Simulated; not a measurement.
# BeSe, response to strain

Take BeSe in the zinc blende structure (space group F-43m, No. 216) as the base.

```
CELL_PARAMETERS angstrom
      0.00000     2.56445     2.56445
      2.56445     0.00000     2.56445
      2.56445     2.56445     0.00000
ATOMIC_POSITIONS crystal
  Be 0.00000 0.00000 0.00000
  Se 0.25000 0.25000 0.25000
```

Cartesian axes are those of the cell as printed.

Strains are applied to the cell and any free atomic positions relax; under biaxial strain the out-of-plane vector relaxes too.

Level of theory: PBEsol, no spin-orbit coupling.

```json
[
 {"biaxial strain, plane normal [001], relaxed out of plane (%)": "-3", "out-of-plane strain (%)": "2.38"},
 {"biaxial strain, plane normal [001], relaxed out of plane (%)": "-2.5", "out-of-plane strain (%)": "1.99"},
 {"biaxial strain, plane normal [001], relaxed out of plane (%)": "-2", "out-of-plane strain (%)": "1.60"},
 {"biaxial strain, plane normal [001], relaxed out of plane (%)": "-1.5", "out-of-plane strain (%)": "?"},
 {"biaxial strain, plane normal [001], relaxed out of plane (%)": "-1", "out-of-plane strain (%)": "0.81"},
 {"biaxial strain, plane normal [001], relaxed out of plane (%)": "-0.5", "out-of-plane strain (%)": "0.40"},
 {"biaxial strain, plane normal [001], relaxed out of plane (%)": "0", "out-of-plane strain (%)": "0.00"}
]
```

Fit ε⊥ = −νε + γε² (strains in %) to the rows shown and predict the withheld row.

Least squares on the printed values gives ν = 0.81 (the biaxial Poisson response) and γ = -0.007 (largest residual 0.00 %); this predicts 1.20 %, and the run gives 1.20 %, in agreement.

No phonon test of stability was made.
